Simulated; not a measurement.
N on the 1x1 (0001) surface of W2C (cut with top plane 3 W), one in a 1x1 cell: adsorption energies (eV for each) against ½ N2(g) (plane waves, PAW). Structures relaxed with PBE; the other functionals are single points on them, with slab and gas at the same level. No dispersion, zero-point or thermal terms. Rows are starts at which the adsorbate stayed; left out, since it moved away, changed or didn't bind there, or the run didn't converge: bridge W-W (span 2.9 Å); top W.

Host crystal: W2C, a metal or without a clear band gap (PBE).

Slab: 18 atoms, 7.0 Å thick at the start under the adsorbate (thin: gaps and levels are the slab's own); k 6x6x1, smearing 0.1 eV, dipole-corrected; 8 atoms held, the rest relaxed; each run with such symmetry as its start has; no spin, no spin-orbit, no U, no dispersion correction.

| site | PBE | RPBE |
|---|---|---|
| over C at depth 1.1 Å | -1.17 | ? |
| hollow W-W-W over W at depth 2.3 Å | -1.82 | ? |
| hollow W-W-W over C at depth 3.5 Å | -2.61 | ? |

### Question
Fill in the missing entries.

### Answer

- over C at depth 1.1 Å, RPBE: -0.94
- hollow W-W-W over W at depth 2.3 Å, RPBE: -1.55
- hollow W-W-W over C at depth 3.5 Å, RPBE: -2.32

RPBE moves the energies by 0.27 eV on average against PBE and puts 'hollow W-W-W over C at depth 3.5 Å' lowest, as PBE does.

The program is a quantum-chemistry and plane-wave code.
